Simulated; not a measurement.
Start of a relaxation of Ga(As,N,Bi) alloy cell Bi3Ga8As3N2 (zinc blende start), prepared with a machine-learned potential:

```xyz
32
Lattice="-5.9250 5.5357 5.5641 5.9250 -5.5357 5.5641 5.9250 5.5357 -5.5641" Properties=species:S:1:pos:R:3 pbc="T T T"
Ga     5.8408     2.6197    -2.6390
Ga     5.8407     0.1482    -0.1431
Ga     5.2771    -2.9807     3.1393
Ga     3.6103     5.7485    -2.4248
Ga    -0.6478     0.2128    -0.3573
Ga     3.6103     2.5550    -0.3573
Ga     3.0468     0.1482     2.9252
Ga     5.2773     2.5550     3.1393
Ga     3.0468    -2.9160     5.4210
Ga    -0.6479     5.7486    -0.3572
Ga    -0.0843     2.6196     2.9252
Ga     3.0468     5.6838     2.9251
Ga    -0.0843     0.1481     5.4211
Ga     3.0468     2.6197     5.4211
Ga    -2.3146     5.7486     3.1393
Ga    -2.3146     2.5549     5.2069
As     1.4813    -1.3839     4.1731
Bi     7.4063     1.3839     1.7617
Bi     1.4814     4.1517    -1.3910
N     -1.0928     1.3839     4.1731
Bi     1.4812     1.3839     1.0204
As     4.4438     4.2041     1.3910
N      4.0554     1.3839     4.1731
Bi    -4.4439     4.1517     4.1731
As    -1.4813     4.0993     1.3910
Bi     1.4813     6.9196     1.0203
As     1.4812     4.1517     4.1731
N      4.0554    -4.1518     4.1731
Bi     1.4812     1.3839     7.3259
As     4.4438     4.0994    -4.1731
N      4.8322     1.3839    -1.3910
As     4.4438    -1.3315     1.3910
```

The numbers are results of PBE (plane waves to 420 eV, PAW), not measurements. No spin–orbit coupling. Its k-point mesh 3×3×3, Fermi–Dirac width 0.01 eV.

Held fixed: nothing of the cell; free forces relaxed under 0.03 eV/Å.

Q: What does it relax into, and how much energy is released?

A: The energy falls by 1.212 eV, and the end has space group C222, which the start had and the run cannot lower.

```xyz
32
Lattice="-6.5896 5.1399 5.4236 6.5896 -5.1399 5.4236 6.5896 5.1399 -5.4236" Properties=species:S:1:pos:R:3 pbc="T T T"
Ga     6.6155     2.3705    -2.6861
Ga     6.6155     0.1995    -0.0258
Ga     5.6740    -2.5392     3.2956
Ga     4.2104     5.1092    -2.1279
Ga    -0.9156    -0.0308    -0.5839
Ga     4.2104     2.6007    -0.5839
Ga     3.2689     0.1995     2.7376
Ga     5.6740     2.6007     3.2957
Ga     3.2689    -2.7694     5.3979
Ga    -0.9156     5.1091    -0.5838
Ga     0.0259     2.3705     2.7376
Ga     3.2689     5.3393     2.7375
Ga     0.0259     0.1994     5.3979
Ga     3.2689     2.3705     5.3979
Ga    -2.3792     5.1091     3.2956
Ga    -2.3792     2.6008     4.8398
As     1.6474    -1.2850     4.0677
Bi     8.2370     1.2850     2.0072
Bi     1.6474     3.8549    -1.3559
N     -1.0700     1.2850     4.0678
Bi     1.6474     1.2850     0.7046
As     4.9422     3.9561     1.3559
N      4.3648     1.2850     4.0678
Bi    -4.9422     3.8549     4.0677
As    -1.6474     3.7537     1.3559
Bi     1.6474     6.4249     0.7046
As     1.6474     3.8549     4.0677
N      4.3648    -3.8550     4.0677
Bi     1.6474     1.2850     7.4308
As     4.9422     3.7538    -4.0677
N      5.5196     1.2850    -1.3559
As     4.9422    -1.1838     1.3559
```
